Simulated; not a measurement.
Starting structure for La on the 1x1 (111) surface of rock-salt TiN (cut with top plane Ti), one in a 3x3 cell, started at the site 'hollow Ti-Ti-Ti over Ti at depth 2.3 Å'.

Host crystal: rock-salt TiN, a metal or without a clear band gap (PBE).

```
CELL_PARAMETERS angstrom
      9.00904     0.00000     0.00000
     -4.50452     7.80206     0.00000
      0.00000     0.00000    26.50000
ATOMIC_POSITIONS crystal
  Ti 0.11111 0.22222 0.36455
  Ti 0.11111 0.55556 0.36455
  Ti 0.11111 0.88889 0.36455
  Ti 0.44444 0.22222 0.36455
  Ti 0.44444 0.55556 0.36455
  Ti 0.44444 0.88889 0.36455
  Ti 0.77778 0.22222 0.36455
  Ti 0.77778 0.55556 0.36455
  Ti 0.77778 0.88889 0.36455
  N  0.00000 0.00000 0.40645
  N  0.00000 0.33333 0.40645
  N  0.00000 0.66667 0.40645
  N  0.33333 0.00000 0.40645
  N  0.33333 0.33333 0.40645
  N  0.33333 0.66667 0.40645
  N  0.66667 0.00000 0.40645
  N  0.66667 0.33333 0.40645
  N  0.66667 0.66667 0.40645
  Ti 0.22222 0.11111 0.45252
  Ti 0.22222 0.44444 0.45252
  Ti 0.22222 0.77778 0.45252
  Ti 0.55556 0.11111 0.45252
  Ti 0.55556 0.44444 0.45252
  Ti 0.55556 0.77778 0.45252
  Ti 0.88889 0.11111 0.45252
  Ti 0.88889 0.44444 0.45252
  Ti 0.88889 0.77778 0.45252
  N  0.11111 0.22222 0.50000
  N  0.11111 0.55556 0.50000
  N  0.11111 0.88889 0.50000
  N  0.44444 0.22222 0.50000
  N  0.44444 0.55556 0.50000
  N  0.44444 0.88889 0.50000
  N  0.77778 0.22222 0.50000
  N  0.77778 0.55556 0.50000
  N  0.77778 0.88889 0.50000
  Ti 0.00000 0.00000 0.54748
  Ti 0.00000 0.33333 0.54748
  Ti 0.00000 0.66667 0.54748
  Ti 0.33333 0.00000 0.54748
  Ti 0.33333 0.33333 0.54748
  Ti 0.33333 0.66667 0.54748
  Ti 0.66667 0.00000 0.54748
  Ti 0.66667 0.33333 0.54748
  Ti 0.66667 0.66667 0.54748
  N  0.22222 0.11111 0.59355
  N  0.22222 0.44444 0.59355
  N  0.22222 0.77778 0.59355
  N  0.55556 0.11111 0.59355
  N  0.55556 0.44444 0.59355
  N  0.55556 0.77778 0.59355
  N  0.88889 0.11111 0.59355
  N  0.88889 0.44444 0.59355
  N  0.88889 0.77778 0.59355
  Ti 0.11111 0.22222 0.63545
  Ti 0.11111 0.55556 0.63545
  Ti 0.11111 0.88889 0.63545
  Ti 0.44444 0.22222 0.63545
  Ti 0.44444 0.55556 0.63545
  Ti 0.44444 0.88889 0.63545
  Ti 0.77778 0.22222 0.63545
  Ti 0.77778 0.55556 0.63545
  Ti 0.77778 0.88889 0.63545
  La 0.00000 0.00000 0.76149
```

These are PBE (plane waves to 420 eV, PAW) values and carry that method's errors.

Set-up: 64 atoms, 7.2 Å thick at the start under the adsorbate (thin: gaps and levels are the slab's own); mesh 4x4x1; 0.1 eV smearing; dipole correction on; 27 atoms held, the rest relaxed; symmetry of the start imposed; no spin, no spin-orbit, no U, no dispersion correction. Held atoms (counted from 1): 1, 2, 3, 4, 5, 6, 7, 8, 9, 10, 11, 12, 13, 14, 15, 16, 17, 18, 19, 20, 21, 22, 23, 24, 25, 26, 27.

**Question.** Which atoms move most when this structure relaxes, how far, and what energy is gained?

**Answer.** the energy falls by 1.34 eV. At the end it is bonded to 3 Ti, at 3.09 Å. In PBE it is, or lies within 0.03 eV of, the lowest of the starts that converged. Moves over a fifth of the largest (Å, atoms counted from 1):

```json
[
 {"atom": "La64", "Δx": "0.00", "Δy": "0.00", "Δz": "-0.80"}
]
```

Path of the relaxation:

| step | E − E_final (eV) | largest force component (eV/Å) |
|---|---|---|
| 1 | 1.342 | 2.475 |
| 2 | 0.843 | 2.277 |
| 3 | 0.411 | 1.784 |
| 4 | 0.119 | 0.967 |
| 5 | 0.004 | 0.091 |
| 6 | 0.001 | 0.039 |
| 7 | 0.000 | 0.005 |
